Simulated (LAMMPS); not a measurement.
LAMMPS 22 Jul 2025, classical MD, Vashishta (SiO.1990.vashishta): SiO2, 24000 atoms.

```text
units metal
atom_style atomic
read_data unit.data
replicate 10 10 10
pair_style vashishta
pair_coeff * * SiO.1990.vashishta Si O
velocity all create 3000 4928 dist gaussian loop geom
fix 1 all nve
fix 2 all langevin 1500 1500 0.04 9876 zero yes
timestep 0.001
thermo 100
run 300
reset_timestep 0
write_restart start.rst
```

```text
read_restart start.rst
pair_style vashishta
pair_coeff * * SiO.1990.vashishta Si O
neighbor 2.0 bin
neigh_modify every 1 delay 0 check yes
fix 1 all nve
timestep 0.001
thermo_style custom step temp pe etotal press
thermo_modify format float %.10g
thermo 100
group probe id 1:48
dump probe probe custom 1000000 forces.txt id fx fy fz
dump_modify probe sort id format float %.8g
run 400
```

box: 73.0 × 73.0 × 73.0 Å.

start: generated ideal β-cristobalite lattice, warmed in an untimed run.

Compared values: energy and forces of the first step, drift over the run.

Hardware: Arm Neoverse V2, 96 cores on 1 socket, no SMT, 1 L3 cache group.

Times are wall-clock medians of two to five runs, from launch to exit, with nothing else on the machine. Processes are pinned to neighbouring cores unless said otherwise. The build: PyPI wheel: MPICH, OPENMP and OPT packages; another build can shift the numbers. Scratch files lie in a memory file system. A preparatory run goes ahead and isn't timed.

Started as
```bash
# ahead of the timed run: OMP_NUM_THREADS=1 mpirun -np 48 lmp -in in.warm -log none -nocite
OMP_NUM_THREADS=1 mpirun -np 32 lmp -in in.lmp -log log.lammps -nocite
```
(32 ranks, suffix = none (plain styles) (default)) it takes 2.6 s and 11 neighbour list builds.

Task: How long does it take after this change: 22 ranks × 4 threads, suffix = omp?

Result: About 1.1 s (3 runs within 2 %): 2.4× as fast, on 88 cores in place of 32, so 1.2× the core-time. The largest move is in pair forces (Pair): 2.3 s to 0.83 s. What the program resolved moves too: grid of ranks from 2 by 4 by 4 to 1 by 2 by 11. Change in the result: energy equal as printed, forces on 48 atoms equal as printed, drift of the total energy equal as printed.
